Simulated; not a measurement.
```yaml
crystal:
  lattice:
    - [5.55964, 0.00000, 0.00000]
    - [-2.77982, 4.81479, 0.00000]
    - [0.00000, 0.00000, 35.19300]
  atoms:
    - { symbol: Zr, position: [0.33329, 0.33305, 0.26362] }
    - { symbol: Zr, position: [0.66695, 0.00025, 0.26362] }
    - { symbol: Zr, position: [0.99975, 0.66671, 0.26362] }
    - { symbol: N, position: [0.33338, 0.99994, 0.29975] }
    - { symbol: N, position: [0.66656, 0.66662, 0.29975] }
    - { symbol: N, position: [0.00006, 0.33344, 0.29975] }
    - { symbol: Zr, position: [0.00000, 0.00000, 0.33631] }
    - { symbol: Zr, position: [0.33333, 0.66667, 0.33629] }
    - { symbol: Zr, position: [0.66667, 0.33333, 0.33631] }
    - { symbol: N, position: [0.33341, 0.33392, 0.37469] }
    - { symbol: N, position: [0.66608, 0.99950, 0.37469] }
    - { symbol: N, position: [0.00050, 0.66659, 0.37469] }
    - { symbol: Zr, position: [0.33299, 0.00050, 0.41334] }
    - { symbol: Zr, position: [0.66751, 0.66701, 0.41334] }
    - { symbol: Zr, position: [0.99950, 0.33249, 0.41334] }
    - { symbol: N, position: [0.00000, 0.00000, 0.45019] }
    - { symbol: N, position: [0.33333, 0.66667, 0.44842] }
    - { symbol: N, position: [0.66667, 0.33333, 0.45034] }
    - { symbol: Zr, position: [0.33232, 0.33913, 0.48688] }
    - { symbol: Zr, position: [0.66087, 0.99319, 0.48688] }
    - { symbol: Zr, position: [0.00681, 0.66768, 0.48688] }
    - { symbol: Rh, position: [0.33648, 0.14483, 0.55065] }
    - { symbol: Rh, position: [0.33333, 0.66667, 0.54943] }
    - { symbol: Rh, position: [0.85517, 0.19165, 0.55065] }
    - { symbol: Rh, position: [0.80835, 0.66352, 0.55065] }
    - { symbol: Rh, position: [0.15735, 0.82396, 0.61316] }
    - { symbol: Rh, position: [0.17604, 0.33339, 0.61316] }
    - { symbol: Rh, position: [0.66661, 0.84265, 0.61316] }
    - { symbol: Rh, position: [0.66667, 0.33333, 0.61312] }
    - { symbol: Rh, position: [0.00000, 0.00000, 0.67334] }
    - { symbol: Rh, position: [0.00000, 0.50000, 0.67329] }
    - { symbol: Rh, position: [0.50000, 0.00000, 0.67329] }
    - { symbol: Rh, position: [0.50000, 0.50000, 0.67329] }
    - { symbol: Rh, position: [0.33333, 0.16667, 0.73328] }
    - { symbol: Rh, position: [0.33333, 0.66667, 0.73335] }
    - { symbol: Rh, position: [0.83333, 0.16667, 0.73328] }
    - { symbol: Rh, position: [0.83333, 0.66667, 0.73328] }
```

Computed with PBE+D3(BJ) (plane waves to 420 eV, PAW). No spin–orbit coupling. Its k-point mesh 7×7×1, Fermi–Dirac width 0.05 eV. A dipole correction is on.

Task: Name the layers and their stacking, and give its binding.

Result: Rh-slab (2×2) on ZrN(111), Zr-ended-slab (√3×√3), started at antiparallel, shifted by (2/3,1/3) (layers strained to one cell); the local minimum reached from a spacing of 2.2 Å, and another start can end elsewhere.
```
Item                                                                            Value
-------------------------------------------------------------------  ----------------
step of the vacuum level across the stack (top less bottom)                  +0.67 eV
in-plane strain of Rh-slab against the same thin slab relaxed alone            +4.6 %
interaction energy of the frozen layers                                 -407.8 meV/Å²
interaction energy without the D3 term at this geometry                 -319.9 meV/Å²
work functions of the lower and upper faces                          4.40 and 5.07 eV
```
